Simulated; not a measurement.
Step by step: formation energy of SiGe (R-3m) from the elements

Subject: the formation energy of SiGe (R-3m) from the elements. Reaction: Si (diamond) + Ge (diamond) → SiGe (R-3m). A negative value means that the right-hand side lies lower. The value is per atom of the solid.

SiGe (R-3m), 4 atoms in the cell; this is a structure built by hand that this text hasn't matched to a measured one. Conventional cell: a = b = 3.961 Å, c = 19.423 Å, α = β = 90.00°, γ = 120.00°.

Method: PAW, neutral cells at 0 K with nuclei at rest, on structures from PBE. The program runs with its PAW set soft_1. Other levels take these structures, unless marked own geometry. The lattices are those relaxed with PBE, so at other levels the solids can be strained, which adds to the spread. A dispersion term (D3(BJ), or D4 for r2SCAN) was computed beside these levels and is taken off wherever the name lacks it. The state moves with the level: Ge (diamond) is free of partly filled levels with r2SCAN (own geometry) but metallic or partly filled with PBE.

Total energies of the cells in eV, at zero smearing width. They compare only within one column; the weights balance every element.

```
cell          atoms  weight       r2SCAN  r2SCAN (own geometry)
------------  -----  ------  -----------  ---------------------
SiGe (R-3m)       4      +1  -9883.88839            -9883.90701
Si (diamond)      2      −1  -1278.12992            -1278.13233
Ge (diamond)      2      −1  -8605.80752            -8605.82866
```

r2SCAN: (-9883.88839) − (-1278.12992) − (-8605.80752) = 0.049 eV; dividing by 4 atoms gives 0.01 eV/atom.

r2SCAN (own geometry): (-9883.90701) − (-1278.13233) − (-8605.82866) = 0.054 eV; dividing by 4 atoms gives 0.01 eV/atom.

What follows from the r2SCAN value: A formula unit of SiGe has 2 atoms, so it forms with 0.0123 × 2 = 0.025 eV, or 2.4 kJ/mol at 96.485 kJ/mol per eV.
